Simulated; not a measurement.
BaF2 (space group P6_3/mmc, No. 194; a cell from a computed database, its experimental status unchecked)

```
CELL_PARAMETERS angstrom
      4.35767     0.00000     0.00000
     -2.17884     3.77385     0.00000
      0.00000     0.00000     5.99599
ATOMIC_POSITIONS crystal
  Ba 0.33333 0.66667 0.25000
  Ba 0.66667 0.33333 0.75000
  F  0.00000 0.00000 0.50000
  F  0.00000 0.00000 0.00000
  F  0.66667 0.33333 0.25000
  F  0.33333 0.66667 0.75000
```

All numbers come from DFT with PBEsol, PAW potentials and a 420 eV plane-wave cutoff, no spin-orbit coupling. Settings: 9×9×6 k-points, 0.05 eV Fermi–Dirac smearing.

The volume per atom is 16.43 Å³. The density is 5.90 g/cm³ and the band gap comes out as 5.98 eV, indirect, Γ → K. The electron mass is 0.55 mₑ along c, 0.62 mₑ across. The total energy is -2489.756 eV/atom (σ→0; compares only within this code and set-up).

Effective masses come from finite differences of ±0.01 Å⁻¹. No phonon test of stability was made.
